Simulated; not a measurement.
Start of a relaxation of a one-dimensional BeSe body, 2 atoms a period:

```
CELL_PARAMETERS angstrom
     11.00000     0.00000     0.00000
      0.00000    11.00000     0.00000
      0.00000     0.00000     4.37400
ATOMIC_POSITIONS crystal
  Be 0.50000 0.50000 0.00000
  Se 0.50000 0.50000 0.50000
```

Level of theory: PBE (plane waves to 420 eV, PAW). Mesh 1×1×70. No spin polarisation. One-dimensional cell, images about 11 Å apart. A hypothetical model. Values not marked SOC lack spin–orbit coupling. Fermi–Dirac width 0.02 eV. The period is free; symmetry keeps the chain straight and its atoms evenly spaced, so buckling is not tested.

**Question.** What does it relax into, and how much energy is released?

**Answer.** The free energy falls by 0.603 eV a period.

```
CELL_PARAMETERS angstrom
     11.00000     0.00000     0.00000
      0.00000    11.00000     0.00000
      0.00000     0.00000     3.92075
ATOMIC_POSITIONS crystal
  Be 0.50000 0.50000 0.00000
  Se 0.50000 0.50000 0.50000
```
